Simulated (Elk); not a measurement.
```
CELL_PARAMETERS angstrom
      0.00000     2.76548     2.76548
      2.76548     0.00000     2.76548
      2.76548     2.76548     0.00000
ATOMIC_POSITIONS crystal
  Mn 0.25000 0.25000 0.25000
  Mn 0.75000 0.75000 0.75000
  Mn 0.50000 0.50000 0.50000
  Si 0.00000 0.00000 0.00000
```
Moments meant for the start (each program seeds them in its own way; μB, in the order of the atoms Mn Mn Mn Si): 4.0 4.0 4.0 0.0.

Method: LDA (PW92), all-electron FP-LAPW, Elk's shipped species files, APW+lo basis with extra local orbitals run with Elk 10.2.4.

The set-up and first iterations of an Elk log for Mn3Si (Fm-3m, 4 atoms in the cell):

```
│ Elk code version 10.2.4 │

All units are atomic (Hartree, Bohr, etc.)

│ Ground-state run starting from atomic densities │

Lattice vectors :
   0.000000000       5.226003583       5.226003583
   5.226003583       0.000000000       5.226003583
   5.226003583       5.226003583       0.000000000

Unit cell volume      :    285.4559534
Brillouin zone volume :   0.8689614298

Muffin-tin inner radius fraction :   0.1000000000E-01

Nuclei treated as point charges

Species :    1 (Mn)
 parameters loaded from : Mn.in
 name : manganese
 nuclear charge    :   -25.00000000
 electronic charge :    25.00000000
 atomic mass :    100145.9369
 muffin-tin radius :    2.237925931
 number of radial points in muffin-tin :    497
 atomic positions (lattice), magnetic fields (Cartesian) :
   1 :   0.25000000  0.25000000  0.25000000    0.00000000  0.00000000 -4.00000000
   2 :  -0.25000000 -0.25000000 -0.25000000    0.00000000  0.00000000 -4.00000000
   [... lines left out ...]
 using average radius
Maximum |G+k| for APW functions       :    3.589948139
Maximum (1/2)|G+k|²                   :    6.443863819
Maximum |G| for potential and density :    14.00000000
 potential will be trimmed for |G| > 2 gkmax
Constant for pseudocharge density :    8
Radial integration step length :    4

G-vector grid sizes :     35    35    35
Number of G-vectors :    13323

Maximum angular momentum used for
 APW functions                      :    8
 outer part of muffin-tin           :    6
 inner part of muffin-tin           :    3

Total nuclear charge    :   -89.00000000
Total core charge       :    40.00000000
Total valence charge    :    49.00000000
Total excess charge     :    0.000000000
Total electronic charge :    89.00000000

Effective Wigner radius, rₛ :   0.9148575918

Number of empty states         :   32
Total number of valence states :  114
Total number of core states    :   40

Conduction state local-orbitals added automatically
Total number of local-orbitals :  314

Exchange-correlation functional :      3     0     0
 Perdew-Wang/Ceperley-Alder, Phys. Rev. B 45, 13244 (1992)
 gradient requirement :    0
 local density approximation (LDA)

Smearing type :    3
 Fermi-Dirac
Smearing width :   0.3674930000E-02
Effective electronic temperature (K) :    1160.451112

Mixing type :    3
 Broyden mixing, J. Phys. A: Math. Gen. 17, L317 (1984)

Kohn-Sham potential initialised from atomic data
│ Self-consistent loop started │
│ Loop number : 1 │
 total energy                :     -3764.24363479
 total moment                :    6.735642238
│ Loop number : 2 │
 total energy                :     -3764.26859203
 total moment                :    6.723251253
RMS change in Kohn-Sham potential (target) :   0.2886223357     (  0.1000000000E-05)
Absolute change in total energy (target)   :   0.2495724008E-01 (  0.1000000000E-03)
│ Loop number : 3 │
 total energy                :     -3764.18775376
 total moment                :    6.674491377
RMS change in Kohn-Sham potential (target) :   0.2917912937     (  0.1000000000E-05)
Absolute change in total energy (target)   :   0.7459896388E-01 (  0.1000000000E-03)
│ Loop number : 4 │
 total energy                :     -3763.76265491
 total moment                :    6.420328656
RMS change in Kohn-Sham potential (target) :   0.2897109588     (  0.1000000000E-05)
Absolute change in total energy (target)   :   0.4437485864     (  0.1000000000E-03)
│ Loop number : 5 │
 total energy                :     -3764.02380202
 total moment                :    6.341485645
RMS change in Kohn-Sham potential (target) :   0.2897752721     (  0.1000000000E-05)
Absolute change in total energy (target)   :   0.1502099622     (  0.1000000000E-03)
│ Loop number : 6 │
 total energy                :     -3765.24798820
 total moment                :    3.040541721
RMS change in Kohn-Sham potential (target) :   0.2682453593     (  0.1000000000E-05)
   [... lines left out ...]
```

### Question
Will this run converge, and how will it end?

### Answer
The run converged in 45 iterations. Its thresholds were met; that alone does not show that basis and mesh suffice. It ends on: free energy E − TS -102280.5425 eV; Fermi level (on the code's own zero) 11.78 eV; size of the cell's spin moment 1.43 μB; site moments (μB, in the program's spheres or projections) Mn 0.17, Mn 0.17, Mn -1.72, Si -0.02. The log goes on:

```
 total moment                :   -1.650758880
RMS change in Kohn-Sham potential (target) :   0.6000882342E-03 (  0.1000000000E-05)
   [... lines left out ...]
Absolute change in total energy (target)   :   0.3709325483E-04 (  0.1000000000E-03)
│ Loop number : 43 │
 total energy                :     -3758.74060126
 total moment                :   -1.426257628
RMS change in Kohn-Sham potential (target) :   0.1341149351E-05 (  0.1000000000E-05)
Absolute change in total energy (target)   :   0.4709151153E-04 (  0.1000000000E-03)
│ Loop number : 44 │
 total energy                :     -3758.74059857
 total moment                :   -1.426090171
RMS change in Kohn-Sham potential (target) :   0.3382015899E-06 (  0.1000000000E-05)
Absolute change in total energy (target)   :   0.9088537354E-05 (  0.1000000000E-03)
Convergence targets achieved

│ Loop number : 45 │

Energies :
 Fermi                       :     0.432862369878
 xc effective B-field        :    -0.610677702048E-01
 external B-field            :      0.00000000000
 total energy                :     -3758.74060856
 (external B-field energy excluded from total)

Density of states at Fermi energy :    128.3189917
 (states/Hartree/unit cell)

Estimated indirect band gap :   0.6185729943E-03
 from k-point     16 to k-point      4
Estimated direct band gap   :   0.1623241800E-02
 at k-point     11

Charges :
 core                        :    40.00000000
 valence                     :    49.00000000
 interstitial                :    4.836247455
 muffin-tins (core leakage)
  species :    1 (Mn)
   atom    1                 :    23.91403162     (  0.1384137249E-10)
   atom    2                 :    23.91403162     (  0.1384137249E-10)
   atom    3                 :    23.82570726     (  0.1755395829E-10)
   [... lines left out ...]
 error                       :   0.4939784998E-04

Moments :
 interstitial                :  -0.3179113266E-01
 muffin-tins
  species :    1 (Mn)
   atom    1                 :   0.1719416164
   atom    2                 :   0.1719416164
   atom    3                 :   -1.722476948
  species :    2 (Si)
   atom    1                 :  -0.1566804688E-01
 total in muffin-tins        :   -1.394261762
 total moment                :   -1.426052895

│ Self-consistent loop stopped │
```

For comparison: a first run was changed to give this one (lattice scaled by 0.98), and from it to this one the size of the net moment goes from 0.32 to 0.36 μB/atom.

The starting cell comes from a database of computed structures (which also holds hypothetical and non-ambient phases and stackings), without a prior relaxation at this level. For this run, on top of that: lattice scaled by 0.98. The three Mn moments were started parallel, and the run ends ferrimagnetic, with one Mn opposed to the other two; orders that need a larger cell were not tried. Values depend on the basis (sphere radii, cutoffs, local orbitals), which need not be converged. The log's line on a gap gives a spacing of levels on this mesh, which the program prints for metals too.

The run was DFT, LDA (PW92), all-electron FP-LAPW, Elk's shipped species files, APW+lo basis with extra local orbitals. Main settings of its input:

| key | value |
|---|---|
| xctype | 3 |
| spinpol | true |
| rgkmax | 8 |
| stype | 3 |
| swidth | 0.00367493 Ha |
| ngridk | 7 7 7 |
| reducebf | 0.5 |
| gmaxvr | 14 1/bohr |
| nxlo | 2 |
| lorbcnd | true |
| lmaxi | 3 |
| nempty | 8 per atom |
